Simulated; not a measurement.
AlSb under load (space group Imm2), PBEsol with spin-orbit coupling, rigid bands. Condition of this run: uniaxial stress along [110] of 2 GPa (compression positive) (the target of the relaxation). Band gap 0.76 eV, N_c = 2.95e19 cm⁻³ and N_v = 3.99e18 cm⁻³ at 300 K, conductivity masses along x (a = (-0.04, 3.04, 3.11) Å; b = (3.04, -0.04, 3.11) Å; c = (3.00, 3.00, 0.00) Å) of 0.438 mₑ (electrons) and 0.216 mₑ (holes). Take k_BT = 0.02585 eV.

### Question
What thermal injection velocity √(2k_BT/πm) limits a ballistic channel along the direction named?

### Answer
8.13e6 cm/s for electrons and 1.16e7 cm/s for holes, a ratio of √(m_h/m_e) = 0.702, for dilute carriers.

### Question
What built-in voltage has an abrupt junction with N_A = 1e17 and N_D = 1e18 cm⁻³, all dopants ionised?

### Answer
V_bi = E_g/e − (k_BT/e) ln(N_c N_v/(N_A N_D)) = 0.76 − 0.02585 × 7.07 = 0.58 V, for the computed gap.

### Question
Find the intrinsic carrier density and the intrinsic Fermi level.

### Answer
n_i = √(N_c N_v) exp(−E_g/2k_BT) = 1.08e19 × exp(−14.70) = 4.5e12 cm⁻³. The level lies (k_BT/2) ln(N_v/N_c) = -26 meV from mid-gap (positive towards the conduction band). Each 0.1 eV added to the gap lowers n_i by a factor of 6.9.

Rigid bands with the computed gap; masses take one relaxation time for all states.
